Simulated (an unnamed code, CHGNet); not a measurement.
For SrHfO3 (I4/mcm, No. 140, 10 atoms in the cell; start mp-3721; a measured phase of this formula has another space group), the machine-learned potential CHGNet 0.3.0 (trained on PBE and PBE+U data) gives:

equilibrium lattice constant a: 5.778 Å
c axis length: 8.326 Å

Task: What does PBE-D3(BJ) in the unnamed code (PAW) give for the same quantities?

Result: 
- lattice constant a: 5.748 Å (shrinks by 0.5 %)
- lattice parameter c: 8.316 Å (decreases by 0.1 %)

Changes are worked out from the printed values.

Unless a cell is named, each level is at its own relaxed cell (CHGNet 0.3.0 13.90, PBE-D3(BJ) 13.74 Å³/atom).

Levels without +SOC leave out spin–orbit coupling, which shifts energies and cells of such heavy elements.

Caveats: the relaxation could not lower the start's symmetry, so the cell can be a saddle point above a distorted one (CHGNet 0.3.0, PBE-D3(BJ)). The unnamed code's density-functional and Hartree–Fock values are scalar-relativistic unless marked +SOC, with PAW data made under PBE.

A start named mp-… is a Materials Project structure, which need not be a measured phase.

The unnamed code is an electronic-structure program.
